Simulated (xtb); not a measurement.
xtb 6.7.1, GFN1-xTB: Zr(F)2(acac)2 (CC1=CC(C)=[O]->[Zr]2([F])([F])([O]1)[O]C(C)=CC(C)=[O]->2), 31 atoms. The geometry is a generated start, not checked to be a minimum at this level.

| Item | Result |
|---|---|
| method | GFN1-xTB |
| --acc | 1 (default) |
| --etemp (K) | 300 (default) |
| detailed input (--input) | none: ANC optimiser, Lindh (1995) Hessian, microcycle=20, maxdispl=1.0, hlow=0.01 (default) |
| basis functions | 102 |
| valence electrons | 96 |

Charge 0 and multiplicity 1 are set for this test and not shown to be the ground state.

The structure is relaxed from this start with --opt LEVEL for the levels crude, sloppy, loose, lax, normal, tight, vtight, extreme, once each. Up to the end of the extreme run atoms move by at most 0.95 Å along an axis.

### Question
Choose the cheapest level whose final energy lies within 1 meV of that of extreme.

### Answer
tight: 41 cycles against 88, ending 0.71 meV above.

```tsv
level	cycles	energy above the extreme run (meV)	gradient norm (eV/Å)
crude	7	87	0.37
sloppy	19	6.5	0.29
loose	22	3.6	0.056
lax	24	2.7	0.067
normal	26	2.4	0.029
tight	41	0.71	0.0071
vtight	70	0.042	0.0046
extreme	88	—	0.0021
```
